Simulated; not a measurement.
Worked example: self-consistent single point of a (110) slab of TiPbO3 (cut from a parent of space group no. 221; 10 atoms in the cell).

Method: r2SCAN, PAW files made with PBE (plane waves).

```xyz
10
Lattice="3.9691 0.0000 0.0000 0.0000 5.6131 0.0000 0.0000 0.0000 18.2098" Properties=species:S:1:pos:R:3 pbc="T T T"
Ti     1.9442     0.8413     8.3875
Ti     1.9909     3.4382    11.2121
Pb     0.1007     3.3988     8.3543
Pb     0.0720     0.6990    11.3264
O      2.0418     4.9868     6.9705
O      1.9853     2.1690     6.9946
O      0.0590     0.6974     8.4108
O      1.8824     2.1317     9.7600
O      1.9066     4.8260     9.8404
O     -0.0758     3.4738    11.1957
```

Reference input (self-consistent single point, DFT, PBEsol, plane waves, PAW files made with PBE): kpoints.mp_grid.grid = 7 5 1; hamiltonian.xc = pbesol; hamiltonian.pseudopotentials = {kind: paw} (the program's default PAW files); scf.occupations.method = cold; scf.occupations.width = 0.1 eV; efield.axis = 3; efield.dipole_correction = true. This run's input differs from it in these lines:

Input:
```diff
@@ -20,3 +20,3 @@
 hamiltonian:
-  xc: pbesol
+  xc: r2scan
   pseudopotentials: { paw: { folder: ./paw }, kind: paw }
```

Output (repeated stretches shortened):

```
SCF iter   1: F=—  HF=-32286.460963 eV  |F-HF|=—  |Δ(HF+E_count)|=         —  Δρ=1.20e-1  dr2=1.12e2  dr2_τ=4.07e0  ethr=3.10e-3  p=-0.000 e·Å  D=-3.47e-7 V/Å  ΔV_dip=0.00 eV  dr2_dipole=2.26e1  V_vac-E_F(+/−)=7.97/7.97 eV  ⟨swp⟩=6.3  Hψ=4138  notcnv=0
all-band conjugate gradients solve this SCF's bands
efield: sawtooth ramp at fractional position 0.9524 (placed from the atoms, in the widest stretch of the axis that holds none …
   [... lines left out ...]
WARN: efield: at this solve's end the planar-averaged density reaches 1.17e-5 e/Å³ inside the ramp window [0.8975, 0.1073] (bound 1e-5 e/Å³) …
SCF 1 converged in 19 iterations: F = -32265.954347 eV  dr2 = 6.28e-8
Stability not checked (fill_not_monotonic)
Free energy (F): -32265.954347 eV
Internal energy: -32265.952475 eV  (E = F + TS)
E sigma→0 (E₀):  -32265.953723 eV
Entropy (-TS):   -0.001872 eV (-0.187 meV/atom)
Fermi energy:    -0.678410 eV
Dipole field:    D = 0.334287 V/Å  (p = 0.749465 e·Å, saw-weighted, corrected)
Work function:   Φ+ = 2.8474 eV   Φ− = 8.9350 eV
Levels:          The Fermi level and band energies are counted from a zero that moves with the ramp; work functions are not
   [... lines left out ...]
  atom   4  Pb     0.19099228    -0.27475617    -1.30880564
  atom   5  O     -0.14273816     0.87504316     2.36506341
  atom   6  O     -0.06542821    -1.03496237     2.73549713
  atom   7  O     -0.85204436     0.41200124     2.18273173
  atom   8  O      0.29667710     1.86070750     4.13039910
  atom   9  O      0.06374842    -1.24524305     3.14682646
  atom  10  O      0.09855668    -0.35473159     2.29732978
```

The run converged in 19 iterations. Against the reference run the largest force goes from 6.190 to 6.638 eV/Å. The full log also holds: “WARN basis.ecutwfc = 500 eV, the default”.

The starting cell comes from a database of computed structures (which also holds hypothetical and non-ambient phases and stackings), without a prior relaxation at this level. The slab is cut from that crystal, and its faces are unrelaxed. Its atoms were displaced at random. Spin polarisation is off, so a magnetic state, if there is one, cannot be reached. Forces in this geometry exceed 1 eV/Å.

Cost on one core of a shared machine: roughly 3 min.
